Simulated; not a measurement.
Start of a relaxation of Ba(Zr,Hf)O3 alloy cell Ba4HfZr3O12 (perovskite start), prepared with a machine-learned potential:

```
CELL_PARAMETERS angstrom
      4.24289     4.24266    -0.00030
     -4.24304     4.24281     0.00013
     -0.00043    -0.00016     8.48588
ATOMIC_POSITIONS crystal
  Ba 0.00204 0.00026 0.00089
  Ba 0.00108 0.00135 0.49981
  Ba 0.50370 0.49857 0.00110
  Ba 0.50227 0.49923 0.50068
  Hf 0.50224 0.99887 0.25020
  Zr 0.50038 0.00040 0.75023
  Zr 0.00271 0.49923 0.25032
  Zr 0.00090 0.50058 0.75052
  O  0.49641 0.00251 0.00243
  O  0.50481 0.99854 0.49820
  O  0.00619 0.49692 0.00036
  O  0.99550 0.50160 0.49975
  O  0.25613 0.74927 0.25203
  O  0.25142 0.75003 0.74967
  O  0.75148 0.24706 0.24952
  O  0.74679 0.25372 0.75227
  O  0.25353 0.24680 0.25224
  O  0.24809 0.24864 0.74547
  O  0.75150 0.75163 0.24621
  O  0.75210 0.75290 0.75350
```

Calculation: PBE (plane waves to 420 eV, PAW). Scalar-relativistic, without spin–orbit coupling. Its k-point mesh 4×4×3, Fermi–Dirac width 0.01 eV.

Held fixed: nothing of the cell; free forces relaxed under 0.03 eV/Å.

Task: What does it relax into, and how much energy is released?

Result: The energy falls by 0.044 eV, and the end has space group P-1.

```
CELL_PARAMETERS angstrom
      4.22058     4.22543     0.00040
     -4.21939     4.22423     0.00058
     -0.00018     0.00099     8.43966
ATOMIC_POSITIONS crystal
  Ba 0.00147 0.99985 0.00058
  Ba 0.00150 0.99985 0.49990
  Ba 0.50142 0.50019 0.00038
  Ba 0.50127 0.49997 0.50010
  Hf 0.50144 0.99995 0.25022
  Zr 0.50139 0.99995 0.75022
  Zr 0.00140 0.49991 0.25026
  Zr 0.00135 0.49992 0.75026
  O  0.48558 0.00857 0.00104
  O  0.51753 0.99128 0.49939
  O  0.01772 0.49107 0.00051
  O  0.98527 0.50865 0.50018
  O  0.24960 0.75309 0.25412
  O  0.25475 0.74667 0.74637
  O  0.75317 0.24671 0.24643
  O  0.74841 0.25290 0.75418
  O  0.25470 0.25178 0.26255
  O  0.24838 0.24661 0.73787
  O  0.74817 0.74808 0.23809
  O  0.75475 0.75312 0.76276
```
